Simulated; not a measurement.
The parent structure is Al$_{2}$Au (space group Fm-3m, No. 225; a = 6.061 Å; relaxed with 0.1 eV smearing). Axes: x, y, z lie along the cube axes.

Calculations: PBE/PAW, no spin-orbit coupling.

Base values:

The shortest interatomic distance comes out as 2.625 Å and the pressure is 0.0 GPa.

One thing is altered: biaxial strain −3.00 %, plane normal [001], relaxed out of plane (Cartesian); in-plane vectors clamped, the third vector and the atoms free.

### Question
Estimate the effect on the ratio −ε⊥/ε∥, energy relative to the base, shortest interatomic distance and pressure.

### Answer
The ratio −ε⊥/ε∥ comes out as 1.39; the energy goes up by 12 meV/atom; the shortest interatomic distance decreases by 0.015 Å (2.625 Å → 2.610 Å); the pressure (mean of the normal stresses, compression positive) goes from zero to 2.2 GPa.

Stability against distortions was not tested.
